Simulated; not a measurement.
Results of PBEsol (PAW) for cubic perovskite KMgF₃.

Run with plane-wave cutoff 560 eV, 6×6×6 k mesh, perturbation theory, scalar-relativistic PAW data made under PBE.

Computed at the level's own relaxed cell.

```
CELL_PARAMETERS angstrom
      3.99140     0.00000     0.00000
      0.00000     3.99140     0.00000
      0.00000     0.00000     3.99140
ATOMIC_POSITIONS crystal
  K  0.00000 0.00000 0.00000
  Mg 0.50000 0.50000 0.50000
  F  0.50000 0.00000 0.50000
  F  0.00000 0.50000 0.50000
  F  0.50000 0.50000 0.00000
```

Harmonic phonon frequencies (cm⁻¹; i marks an imaginary mode; at Γ without the LO shift):

```tsv
q point	frequencies
Γ	0 0 0 142 142 142 181 181 181 281 281 281 461 461 461
X	117 117 125 125 167 191 199 199 221 260 260 438 451 459 459
M	86 116 130 130 198 198 201 201 216 291 343 409 409 457 470
R	83 83 83 137 137 137 273 273 273 342 342 389 389 389 495
```

No imaginary mode appears at these points.

The relaxation kept the cubic symmetry, and the real frequencies show no instability towards a distortion at these four points.
